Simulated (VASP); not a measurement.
## HfN: energy against strain

HfN (rock salt, Fm-3m, 11.653 Å³/atom and stress up to 0.09 GPa in the relaxed cell, cube axes along x, y and z) under a strain ε along a cube axis (axis z), the other axes held. PBE in VASP (plane waves, PAW), 600 eV, 18×18×18 Γ-centred mesh, Methfessel-Paxton smearing 0.10 eV; ions are relaxed, or left where forces stay under 0.02 eV/Å, within the symmetry of each cell.

Here s stands for strain and y for E less E0.

```csv
strain (%),E less E0 (meV/atom)
-1.50,5.16
-1.00,2.30
-0.50,0.59
0.00,0.00
0.50,0.48
1.00,1.97
1.50,4.35
3.00,?
```

Taking a parabola for y over the 7 complete rows: Least squares gives y = 0.010 - 0.2286·s + 2.1114·s². Residuals (row less fit): 0.056, -0.050, -0.062, -0.010, 0.056, 0.077, -0.068; standard error 0.076 (degrees of freedom: 4). Twice the quadratic coefficient over the volume, 2 × 2.1114 meV × 10⁴ × 0.1602 / 11.653 Å³, is the elastic constant C11 = about 580 GPa.

Problem. Estimate the missing y (s = 3.00); what did the run itself give?

Solution. y = 0.010 - 0.2286 × 3.0 + 2.1114 × 3.0² = 18.327 meV/atom. The calculation gives 16.46 meV/atom, 1.867 meV/atom below the prediction (11.3 % of the range of y in the table). The row lies outside the fitted rows, so this is an extrapolation. From the scatter of the fitted rows alone, a prediction at this place has a standard error of 0.292 meV/atom, so the miss is 6.4 times that.

A polynomial of degree 3 through the 12 other runs of the series gives 16.39 there, so most of the miss is curvature that the fit leaves out. In a metal these values are sensitive to mesh and smearing; energies are taken to zero smearing, stresses follow the free energy. For HfN: the electron count is odd and the run is not spin-polarised, which forces a metal. Rows are the converged runs of the series near zero and its far end; series whose fitted rows scatter by over a few per cent of the range, as at a crossing or softening among them, aren't shown in this form, nor equations of state whose B0' disagrees with the runs' pressures. Most that stay on the fit to the last digits aren't either.
